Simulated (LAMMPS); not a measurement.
One boundary with several potentials: a symmetric tilt boundary about [001] in Cu (fcc), boundary plane (11 4 0) of one grain on (11 -4 0) of the other, Σ137.

The levels:
- EAM-type AlCu.eam.alloy: classical force field (static), pair style eam/alloy, file AlCu.eam.alloy (LAMMPS); Cai and Ye, Phys Rev B, 54, 8398-8410 (1996)
- EAM-type smf7: classical force field (static), pair style eam, the elements' _smf7.eam files (smf7) (LAMMPS); Foiles, Phys Rev B 32, 7685 (1985)
- EAM-type universal-3 set of Foiles, Baskes and Daw: classical force field (static), pair style eam, the elements' _u3.eam files (universal-3 set of Foiles, Baskes and Daw) (LAMMPS); Foiles et al, Phys Rev B, 33, 7983 (1986)

| potential | energy | excess volume | lattice constant |
|---|---|---|---|
| EAM-type AlCu.eam.alloy | 0.939 J/m² | 0.34 Å | 3.615 Å |
| EAM-type smf7 | 0.930 J/m² | 0.31 Å | 3.615 Å |
| EAM-type universal-3 set of Foiles, Baskes and Daw | 0.947 J/m² | 0.30 Å | 3.615 Å |
